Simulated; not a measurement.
## Response to strain in GaN

Base system: GaN in the wurtzite structure (space group P6_3mc, No. 186; a = 3.219 Å, c = 5.244 Å). Axes: x lies along a and z along c of the hexagonal cell.

Strains are applied to the cell and any free atomic positions relax.

The values are results of PBE (PAW, no spin-orbit coupling), earlier PAW set, not measurements.

Candidates:
(a) isotropic strain +5.67 %
(b) isotropic strain −1.95 %
(c) tensor shear ε_yz = −0.95 %
(d) tensor shear ε_xy = +0.58 %
(e) uniaxial strain ε_xx = +1.26 %

Notes on the quantities. energy relative to the base: free energy F.

Task: Order them by energy relative to the base, lowest first.

Result: (d) tensor shear ε_xy = +0.58 % (+0.5 meV/atom), (c) tensor shear ε_yz = −0.95 % (+1.2 meV/atom), (e) uniaxial strain ε_xx = +1.26 % (+1.9 meV/atom), (b) isotropic strain −1.95 % (+23 meV/atom), (a) isotropic strain +5.67 % (+151 meV/atom)

No phonon test of stability was made.
